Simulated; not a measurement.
Cost and result by functional for the adsorption energy of N on the 1x1 (0001) surface of Ti3Al (cut with top plane Al + 3 Ti), one in a 1x1 cell, started at the site 'bridge Ti-Ti (span 3.0 Å)', in the program (plane waves, PAW). Single points on the PBE structure, on one kind of machine; costs are rough ratios of the slab run's core time (references not counted) to the cheapest single point. r2SCAN's cost holds its higher cutoff (500 against 420 eV). Differences are taken against r2SCAN for comparison alone: no measured value is at hand, so the table doesn't rank accuracy.

Host crystal: Ti3Al, a metal or without a clear band gap (PBE).

Set-up: 17 atoms, 7.1 Å thick at the start under the adsorbate (thin: gaps and levels are the slab's own); mesh 6x6x1; 0.1 eV smearing; dipole correction on; 8 atoms held, the rest relaxed; symmetry of the start imposed; no spin, no spin-orbit, no U, no dispersion correction. At the end it is bonded to 3 Ti. In PBE it is, or lies within 0.03 eV of, the lowest of the starts that converged. These notes are the PBE run's. Adsorption energies are against ½ N2(g). A negative adsorption energy means that the adsorbate is more stable on the surface than in its reference.

| functional | relative cost | adsorption energy (eV) | less r2SCAN (eV) |
|---|---|---|---|
| RPBE | 1 | -2.56 | 0.67 |
| r2SCAN | 2 | -3.22 | 0.00 |
| PBE (the relaxed run's value) | – | -2.80 | 0.42 |

The values span 0.67 eV, while the single points' costs differ by a factor of roughly 2. Differences are of unrounded values.

The program is a first-principles code.
